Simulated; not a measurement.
```xyz
5
Lattice="3.9664 0.0000 0.0000 0.0000 3.9664 0.0000 0.0000 0.0000 3.9664" Properties=species:S:1:pos:R:3 pbc="T T T"
Pb     0.0000     0.0000     0.0000
Ti     1.9832     1.9832     1.9832
O      0.0000     1.9832     1.9832
O      1.9832     1.9832     0.0000
O      1.9832     0.0000     1.9832
```

No spin polarisation.

A single point on PbTiO3, its geometry relaxed with PBE.

The values are results of plane-wave PAW DFT at the r2SCAN level (unnamed code 500 eV), no spin-orbit coupling, not measurements. k-mesh 8×8×8 (Γ-centred); smearing 0.05 eV (Fermi–Dirac).

**Question.** What band gap does the calculation give?

**Answer.** 1.95 eV.

**Question.** Estimate the width of the top valence band.

**Answer.** 1.23 eV.

Single points use the geometry relaxed with PBE. Spin-orbit coupling, missing from the scalar runs, can matter with Pb. Stability against distortions was not tested. The final runs are not spin-polarised. The cell is PbTiO₃ in the cubic perovskite structure (space group Pm-3m, No. 221). Many cubic perovskites are stable only at high temperature; tilts and polar distortions were not tested. This is not the structure that PbTiO3 has at room temperature and ambient pressure.
